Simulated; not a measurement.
The parent structure is GeS in the GeS type structure (space group Pnma, No. 62; a = 10.6609 Å, b = 3.6812 Å, c = 4.3557 Å; layered, stacked along the Cartesian x axis).

Level of theory: PBE-D3(BJ)/PAW, spin-orbit coupling left out.

Before the change:

* **Band gap**: 1.24 eV
* **Density**: 4.07 g/cm³

It is then changed as follows: the layers are restacked (one layer a cell, next layer shifted by [1/2, 1/2], start Imm2; a/√3 is a third of the long diagonal of a hexagonal layer's cell, and shifts in brackets are in units of the in-plane vectors) and relaxed.

Starting cell:

```xyz
4
Lattice="-3.6812 0.0000 0.0000 0.0000 -4.3557 0.0000 1.8406 2.1779 5.3305" Properties=species:S:1:pos:R:3 pbc="T T T"
Ge    -0.9203    -0.5878     0.0000
S     -2.7609    -2.1996     0.2785
S     -0.9203    -0.0217     2.3962
Ge     0.9203    -2.7656     2.6747
```

Question: What happens to the energy relative to the base?

Answer: The energy increases by 60 meV/atom.

Question: Predict the new gap character.

Answer: The gap character (in this cell's own zone, which can be folded) is indirect, G₀–X (13 % along) → X.

Question: Estimate the effect on the band gap.

Answer: The band gap drops by 0.99 eV to 0.25 eV.

Question: What does the calculation give for the density after the change?

Answer: The density decreases by 0.34 g/cm³, from 4.07 g/cm³ to 3.73 g/cm³.

No phonon test of stability was made. The program warned that a D3 coordination switch lies within reach, so dispersion energies are less smooth here. A zero or small gap of GeS can be the functional's error rather than a property of the material. k-point labels follow each cell's own Brillouin zone.
